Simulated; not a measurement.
Start from AlSb in the zinc blende structure (space group F-43m, No. 216; a = 6.1570 Å). Axes: x, y, z lie along the cube axes.

Calculations: unnamed code, PBEsol, PAW, cutoff 420 eV, without spin-orbit coupling.

Before the change:

| Property | Result |
|---|---|
| Smallest direct gap | 1.47 eV |
| Band gap | 1.14 eV |

It is then changed as follows: uniaxial strain ε_xx = −0.92 %, all other strain components held at zero, atoms relaxed at fixed cell.

What happens to the smallest direct gap?

The smallest direct gap increases by 0.04 eV, from 1.47 eV to 1.51 eV.

What does the calculation give for the stress after the change?

The stress (xx, yy, zz, yz, xz, xy; compression positive) amounts to (0.75, 0.39, 0.39, 0.00, 0.00, 0.00) GPa.

Estimate the effect on the band gap.

The band gap shrinks by 0.08 eV, from 1.14 eV to 1.06 eV.

With Sb present, leaving out spin-orbit coupling can change the band edges. No phonon test of stability was made.
